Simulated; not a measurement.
Start from BN in the zinc blende structure (space group F-43m, No. 216; a = 3.6051 Å). Axes: x, y, z lie along the cube axes.

Calculations: PBEsol (plane waves to 420 eV, PAW, no SOC), earlier PAW set.

Modification: the cell is scaled by 1.0088 in all directions, atoms relaxed at fixed cell.

Predict the stress tensor and what it implies for the stiffness.

Stress of the strained cell less that of the base (GPa, compression positive):
```
  -9.64    0.00    0.00
   0.00   -9.64    0.00
   0.00    0.00   -9.64
```

Then B = −ΔP/(ΔV/V₀) with ΔV/V₀ = 0.0266 gives secant stiffness values (nonlinear terms included at this strain): B ≈ 362 GPa.

As a check, the harmonic strain energy −½ V₀ Δσ:ε is 4.7 meV/atom; the computed energy rise is 4.8 meV/atom.

No phonon test of stability was made.

The program is a first-principles code.
